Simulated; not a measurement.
Cell of BP/AlN zinc blende (001) superlattice Al6B6N5P7 on BP, with like interfaces (AlN held in this type, which need not be the stable form), relaxed at this level with a, b, angles of the cell held:

```xyz
24
Lattice="3.2162 0.0000 0.0000 0.0000 3.2162 0.0000 0.0000 0.0000 27.4942" Properties=species:S:1:pos:R:3 pbc="T T T"
B      0.0000     0.0000     1.3626
P      1.6081     0.0000     2.5061
B      1.6081     1.6081     3.6408
P      0.0000     1.6081     4.7806
B      0.0000     0.0000     5.9173
P      1.6081     0.0000     7.0548
B      1.6081     1.6081     8.1922
P      0.0000     1.6081     9.3290
B      0.0000     0.0000    10.4687
P      1.6081     0.0000    11.6035
B      1.6081     1.6081    12.7469
P      0.0000     1.6081    13.8520
Al     0.0000     0.0000    15.5150
N      1.6081     0.0000    16.5570
Al     1.6081     1.6081    17.6231
N      0.0000     1.6081    18.6793
Al     0.0000     0.0000    19.7505
N      1.6081     0.0000    20.8019
Al     1.6081     1.6081    21.8533
N      0.0000     1.6081    22.9245
Al     0.0000     0.0000    23.9807
N      1.6081     0.0000    25.0468
Al     1.6081     1.6081    26.0888
P      0.0000     1.6081     0.2575
```

Level of theory: PBE (plane waves to 420 eV, PAW). Scalar-relativistic, without spin–orbit coupling. Its k-point mesh 7×7×1, Fermi–Dirac width 0.01 eV.

Task: Give the plane-averaged electrostatic potential energy of an electron along the normal (the smooth PAW potential), about its mean over the cell.

Result: (z (Å), V (eV)): (0.000, -2.09); (0.430, -3.06); (0.859, 0.40); (1.432, 0.12); (1.862, 0.79); (2.291, -3.14); (2.721, -3.15); (3.294, 0.85); (3.723, 0.17); (4.153, 0.68); (4.582, -3.27); (5.155, -1.60); (5.585, 0.84); (6.014, 0.18); (6.444, 0.57); (7.017, -3.96); (7.446, -1.41); (7.876, 0.81); (8.306, 0.21); (8.878, -0.77); (9.308, -3.98); (9.738, -1.20); (10.167, 0.80); (10.597, 0.25); (11.170, -0.95); (11.599, -3.98); (12.029, -1.00); (12.458, 0.77); (13.031, 0.58); (13.461, -1.22); (13.890, -3.44); (14.320, 0.57); (14.893, 3.09); (15.322, 2.18); (15.752, 1.90); (16.182, -0.36); (16.754, -1.00); (17.184, 1.46); (17.614, 2.26); (18.043, 1.54); (18.473, -0.88); (19.045, -0.03); (19.475, 2.17); (19.905, 2.29); (20.334, 0.52); (20.907, -1.13); (21.337, 0.98); (21.766, 2.33); (22.196, 2.02); (22.769, -0.95); (23.198, -0.62); (23.628, 1.85); (24.057, 2.24); (24.630, 0.11); (25.060, -1.40); (25.489, 0.06); (25.919, 1.98); (26.492, 2.41); (26.921, 3.72); (27.351, -0.36)
